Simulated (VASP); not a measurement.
# AgI: stress against strain

AgI (wurtzite, P6_3mc, 33.441 Å³/atom and stress up to 0.14 GPa in the relaxed cell, c along z) under a strain ε along c (axis z), the other axes held. PBEsol in VASP (plane waves, PAW), 480 eV, 12×12×4 Γ-centred mesh, Gaussian smearing 0.05 eV; ions are relaxed, or left where forces stay under 0.02 eV/Å, within the symmetry of each cell. Stress is positive for a compressed cell.

Here s stands for strain and y for stress zz.

```
strain (%)  stress zz (GPa)
----------  ---------------
-3.00                     ?
-1.50                  0.84
-1.00                  0.60
0.00                   0.14
0.50                  -0.15
1.00                  -0.41
1.50                  -0.62
```

Taking a straight line for y over the 6 complete rows: Means: s 0.083333, y 0.067. About the means, the sum of products is -3.3083 and the sum of squares of s is 6.7083; the slope is their ratio. Least squares gives y = 0.108 - 0.4932·s. Residuals (row less fit): -0.008, -0.001, 0.032, -0.011, -0.025, 0.012; standard error 0.022 (degrees of freedom: 4). The slope gives the elastic constant C33 = 49.3 ± 0.9 GPa (± standard error of the fit, which holds the terms cut off).

Predict the withheld y at s = -3.00 from the fit, and compare with the calculation.

y = 0.108 - 0.4932 × (-3.0) = 1.588 GPa. The calculation gives 1.60 GPa, 0.012 GPa above the prediction (0.5 % of the range of y in the table). The row lies outside the fitted rows, so this is an extrapolation. From the scatter of the fitted rows alone, a prediction at this place has a standard error of 0.036 GPa, so the miss is 0.3 times that.

Spin-orbit coupling is left out, which can shift these values for the heavy elements here. Rows are the converged runs of the series near zero and its far end, less any whose ions stayed unrelaxed beside relaxed ones; series whose fitted rows scatter by over a few per cent of the range, as at a crossing or softening among them, aren't shown in this form. Most that stay on the fit to the last digits aren't either.
